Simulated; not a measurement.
Start from Bi₂Te₃ in the Bi2Te3 type structure (space group R-3m, No. 166; a = 4.3152 Å, c = 29.6191 Å (hexagonal axes)).

Method: PBEsol-D3(BJ) (plane waves to 420 eV, PAW, spin-orbit coupling left out).

One change was made to it. Results:

| quantity | base | after |
|---|---|---|
| c/a ratio | 6.864 | 6.875 |
| width of the top valence band | 1.91 eV | 2.08 eV |
| band gap | 0.18 eV | 0.18 eV |
| valence-band top at Γ (three highest levels, from the VBM) | 0.00, -0.99, -0.99 eV | 0.00, -1.04, -1.04 eV |

Question: Which change produced these results?
A. pressure −1 GPa
B. pressure 0.7 GPa
C. pressure 1.5 GPa

Answer: C, pressure 1.5 GPa. For comparison, the valence-band top at Γ in the other runs: pressure 0.7 GPa gives 0.00, -1.01, -1.01 eV; pressure −1 GPa gives 0.00, -0.95, -0.95 eV.

Spin-orbit coupling, missing from the scalar runs, can matter with Bi and Te. Load acts through the strain it causes; cell and atoms are relaxed under it. Whether these cells are dynamically stable was not tested. The zero or small gap of Bi2Te3 can change with the level of theory.

The program is a first-principles code.
